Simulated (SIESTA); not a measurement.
**Short convergence ladders for In (I4/mmm, 1 atom in the cell)**

```xyz
1
Lattice="-1.6299 1.6299 2.4824 1.6299 -1.6299 2.4824 1.6299 1.6299 -2.4824" Properties=species:S:1:pos:R:3 pbc="T T T"
In     0.0000     0.0000     0.0000
```

Base method: SIESTA with GGA PBE, numerical atomic orbitals DZP, PseudoDojo PBE standard norm-conserving potentials (rewritten from UPF to PSML).

Base settings: XC.functional = GGA; XC.authors = PBE; potentials = PseudoDojo PBE standard; PAO.BasisSize = DZP; PAO.EnergyShift = 0.005 Ry; MeshCutoff = 300 Ry; kgrid.MonkhorstPack = 10 10 10; OccupationFunction = FD; ElectronicTemperature = 1160.45 K; MaxSCFIterations = 150.

Core times come from one kind of shared machine, to one figure; runs under 30 s give none.

**The k-point mesh at a smearing width of 0.02 eV**

In this ladder: ElectronicTemperature = 232.09 K.

Only quantities that move along the ladder and can be compared are tabulated.

```tsv
kgrid.MonkhorstPack	free energy less the last step's (meV/atom)	pressure (GPa)	core time / last (rough)
5 5 5	47.56	3.13	–
7 7 7	9.50	1.62	–
11 11 11	2.24	2.04	0.08
15 15 15	0.60	1.99	0.1
19 19 19	-0.25	2.08	0.3
28 28 28	0.00	2.07	1
```

Coarsest kgrid.MonkhorstPack that holds the pressure within 0.5 GPa of the last step, with all finer ones: 7 7 7; the step before is off by 1.1 GPa.

Coarsest kgrid.MonkhorstPack that holds the free energy within 5 meV/atom of the last step, with all finer ones: 11 11 11, at about 0.08 of the last step's time; the step before is off by 9.5 meV/atom.

**The width of Fermi-Dirac smearing**

In this ladder: kgrid.MonkhorstPack = 16 16 16.

Narrow widths need finer meshes than wide ones, so the last steps can hold mesh noise.

Of the computed quantities, only the free energy is tabulated here; the force on the single atom is zero by symmetry.

| ElectronicTemperature | free energy less the last step's (meV/atom) | core time / last (rough) |
|---|---|---|
| 11604.5 K | -757.21 | 1 |
| 5802.26 K | -183.80 | 1 |
| 3481.36 K | -60.70 | 1 |
| 1160.45 K | 0.00 | 1 |

Widest ElectronicTemperature that holds the free energy within 5 meV/atom: not settled: the last two steps still differ by 61 meV/atom, over half the tolerance, so the ladder does not show it.

On the base run: the starting cell has typed, rounded lattice constants, without a prior relaxation at this level. Its lattice was rescaled by up to half a per cent. Values carry the incompleteness of an atom-centred basis.

Left out of this page: 2 runs of the series outside the window shown, repeating another row's setting, or not comparable.
